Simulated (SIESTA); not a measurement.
Worked example: self-consistent single point of LiF (Fm-3m, 2 atoms in the cell) in SIESTA

Method of the run: GGA PBE, numerical atomic orbitals TZP, PseudoDojo PBE standard norm-conserving potentials (rewritten from UPF to PSML) (SIESTA).

The input file:

```
# files in the folder: Li.psml F.psml (PseudoDojo PBE standard)
SystemName  LiF
SystemLabel LiF

NumberOfAtoms                2
NumberOfSpecies              2
%block ChemicalSpeciesLabel
  1 3 Li
  2 9 F
%endblock ChemicalSpeciesLabel
LatticeConstant              2.853927 Ang
%block LatticeVectors
     0.000000000    0.707106734    0.707106734
     0.707106734    0.000000000    0.707106734
     0.707106734    0.707106734    0.000000000
%endblock LatticeVectors
AtomicCoordinatesFormat      Bohr
%block AtomicCoordinatesAndAtomicSpecies
     0.000000000    0.000000000    0.000000000  1
     3.813525901    3.813525901    3.813525901  2
%endblock AtomicCoordinatesAndAtomicSpecies

XC.functional                GGA
XC.authors                   PBE
PAO.BasisSize                TZP
PAO.EnergyShift              0.01 Ry
PAO.Polarization.NonPerturbative true
MeshCutoff                   400 Ry
%block kgrid.MonkhorstPack
    9   0   0  0.0
    0   9   0  0.0
    0   0   9  0.0
%endblock kgrid.MonkhorstPack
OccupationFunction           FD
ElectronicTemperature        10 K

MaxSCFIterations             150
SCF.Mixer.Method             Pulay
SCF.Mixer.Weight             0.2
SCF.Mixer.History            6
SCF.DM.Tolerance             1.0E-05
Diag.ParallelOverK           true
WriteForces                  true
Charge.Mulliken              end
```

Output, abridged:

```
reinit: Reading from file input.fdf

reinit: System Name: LiF
reinit: System Label: LiF

coor:   Atomic-coordinates input format  =     Cartesian coordinates
coor:                                            (in Bohr units)

siesta: Atomic coordinates (Bohr) and species
siesta:      0.00000   0.00000   0.00000  1        1
siesta:      3.81353   3.81353   3.81353  2        2

siesta: System type = bulk

initatomlists: Number of atoms, orbitals, and projectors:      2    24    21

siesta: ******************** Simulation parameters ****************************
redata: Spin configuration                          = none
redata: Time-Reversal Symmetry                      = T
redata: Number of Atomic Species                    =        2
redata: Mesh Cutoff                                 =   400.0000 Ry
redata: Net charge of the system                    =     0.0000 |e|
redata: Min. number of SCF Iter                     =        0
redata: Max. number of SCF Iter                     =      150
redata: SCF convergence failure will abort job
redata: SCF mix quantity                            = Hamiltonian
redata: Mix DM or H after convergence               =   F
redata: Recompute H after scf cycle                 =   F
redata: Mix DM in first SCF step                    =   T
redata: No kicks to SCF
redata: DM Mixing Weight for Kicks                  =     0.5000
redata: Require Harris convergence for SCF          =   F
redata: Harris energy tolerance for SCF             =     0.000100 eV
redata: Require DM convergence for SCF              =   T
redata: DM tolerance for SCF                        =     0.000010
redata: Require EDM convergence for SCF             =   F
redata: EDM tolerance for SCF                       =     0.001000 eV
redata: Require H convergence for SCF               =   T
redata: Hamiltonian tolerance for SCF               =     0.001000 eV
redata: Require (free) Energy convergence for SCF   =   F
redata: (free) Energy tolerance for SCF             =     0.000100 eV
redata: Using DFT-D3 dispersion                     =   F
redata: Using Saved Data (generic)                  =   F
redata: Method of Calculation                       = Diagonalization
redata: Electronic Temperature                      =    10.0000 K
redata: Number of TDED substeps                     =        3
redata: Dynamics option                             = Single-point calculation
redata: Save all siesta data in one NC              =   F
redata: ***********************************************************************

%block SCF.Mixers
  Pulay
%endblock SCF.Mixers

%block SCF.Mixer.Pulay
  # Mixing method
  method pulay
  variant stable

  # Mixing options
  weight 0.2000
  weight.linear 0.2000
  history 6
%endblock SCF.Mixer.Pulay

DM_history_depth set to one: no extrapolation allowed by default for geometry relaxation
Size of DM history Fstack: 1
Total number of electrons:    10.000000
Total ionic charge:    10.000000

* ProcessorY, Blocksize:    1  25

* Orbital distribution balance (max,min):    24    24

 Kpoints in:          405 . Kpoints trimmed:          365

siesta: k-grid: Number of k-points = 365
siesta: k-points from Monkhorst-Pack grid
siesta: k-cutoff (effective) =    12.843 Ang
siesta: k-point supercell and displacements
siesta: k-grid:     9     0     0      0.000
siesta: k-grid:     0     9     0      0.000
siesta: k-grid:     0     0     9      0.000

diag: Algorithm                                     = D&C
diag: Parallel over k                               =   F
diag: Use parallel 2D distribution                  =   F
diag: Parallel block-size                           = 25
diag: Parallel distribution                         =     1 x     1
diag: Used triangular part                          = Lower
diag: Absolute tolerance                            =  0.100E-15
diag: Orthogonalization factor                      =  0.100E-05
diag: Memory factor                                 =  1.0000

superc: Internal auxiliary supercell:     9 x     9 x     9  =     729
superc: Number of atoms, orbitals, and projectors:   1458  17496  15309

                        Single-point calculation

superc: Internal auxiliary supercell:     9 x     9 x     9  =     729
superc: Number of atoms, orbitals, and projectors:   1458  17496  15309

outcell: Unit cell vectors (Ang):
        0.000000    2.018031    2.018031
        2.018031    0.000000    2.018031
        2.018031    2.018031    0.000000

outcell: Cell vector modules (Ang)   :    2.853927    2.853927    2.853927
outcell: Cell angles (23,13,12) (deg):     60.0000     60.0000     60.0000
outcell: Cell volume (Ang**3)        :     16.4367
new_DM -- step:     1
Initializing Density Matrix...

Attempting to read DM from file... Failed...
DM filled with atomic data:

InitMesh: MESH = 30 x 30 x 30 = 27000
InitMesh: Mesh cutoff (required, used) =   400.000   458.089 Ry

stepf: Fermi-Dirac step function

        iscf     Eharris(eV)        E_KS(eV)     FreeEng(eV)     dDmax    Ef(eV) dHmax(eV)
   scf:    1     -868.528627     -870.111911     -870.111911  0.874444 -8.236803  1.753891
   scf:    2     -870.178844     -870.148844     -870.148844  0.039630 -8.424811  0.933465
   scf:    3     -870.167077     -870.162679     -870.162679  0.056138 -8.732229  0.327644
   scf:    4     -870.164228     -870.163557     -870.163557  0.019651 -9.019248  0.048067
   scf:    5     -870.163245     -870.163463     -870.163463  0.004179 -8.990882  0.077218
   scf:    6     -870.163636     -870.163579     -870.163579  0.003064 -8.983315  0.006278
   scf:    7     -870.163580     -870.163579     -870.163579  0.000308 -8.982577  0.000093
   scf:    8     -870.163579     -870.163579     -870.163579  0.000007 -8.982646  0.000071

SCF Convergence by DM+H criterion
max |DM_out - DM_in|         :     0.0000070350
max |H_out - H_in|      (eV) :     0.0000712361
SCF cycle converged after 8 iterations

Using DM_out to compute the final energy and forces

siesta: E_KS(eV) =             -870.1636

siesta: E_KS - E_eggbox =      -870.1636

siesta: Atomic forces (eV/Ang):
     1    0.000000    0.000000    0.000000
     2   -0.000000   -0.000000   -0.000000
   Tot    0.000000    0.000000    0.000000
   Max    0.000000
   Res    0.000000    sqrt( Sum f_i^2 / 3N )
   Max    0.000000    constrained

Stress tensor Voigt[x,y,z,yz,xz,xy] (kbar):       11.95       11.95       11.95       -0.21       -0.21       -0.21
(Free)E + p*V (eV/cell)     -870.2862
Target enthalpy (eV/cell)     -870.1636

siesta: Program's energy decomposition (eV):
siesta: Ebs     =      -255.013117
siesta: Eions   =      1274.372513
siesta: Ena     =       211.056581
siesta: Ekin    =       587.041771
siesta: Enl     =      -197.528425
siesta: Eso     =         0.000000
siesta: Edftu   =         0.000000
siesta: DEna    =         2.267395
siesta: DUscf   =         0.119808
siesta: DUext   =         0.000000
siesta: Ex      =      -187.848811
siesta: Ec      =       -10.899386
siesta: Exc     =      -198.748196
siesta: Eharris =      -870.163579
siesta: Etot    =      -870.163579
siesta: FreeEng =      -870.163579

siesta: Stress tensor (static) (eV/Ang**3):
siesta:     0.007458   -0.000130   -0.000130
siesta:    -0.000130    0.007458   -0.000130
siesta:    -0.000130   -0.000130    0.007458

siesta: Cell volume =         16.436657 Ang**3

siesta: Pressure (static):
siesta:                Solid            Molecule  Units
siesta:          -0.00008122         -0.00008122  Ry/Bohr**3
siesta:          -0.00745761         -0.00745760  eV/Ang**3
siesta:         -11.94840332        -11.94839670  kBar

mulliken: Atomic and Orbital Populations:

Species: Li
Atom  Qatom  Qorb
               1s      2s      2s      2s      2py     2pz     2px
   1  2.756   1.981   0.022   0.174  -0.046   0.208   0.208   0.208

Species: F
Atom  Qatom  Qorb
               2s      2s      2s      2py     2pz     2px     2py     2pz
               2px     2py     2pz     2px     3dxy    3dyz    3dz2    3dxz
               3dx2-y2
   2  7.244   1.479  -0.204   0.527   1.624   1.624   1.624  -0.323  -0.323
             -0.323   0.506   0.506   0.506   0.004   0.004   0.005   0.004

              0.005

mulliken: Qtot =       10.000

Mulliken Atomic Populations:
Atom #   charge [q] valence [e]  Species
     1     0.244061    2.755939  Li
     2    -0.244061    7.244061  F
 Total     0.000000
```

The run converged in 8 iterations.

The starting cell comes from a database of computed structures (which also holds hypothetical and non-ambient phases and stackings), without a prior relaxation at this level. Its lattice was rescaled by a random factor within 2.5 % of one. Values carry the incompleteness of an atom-centred basis.
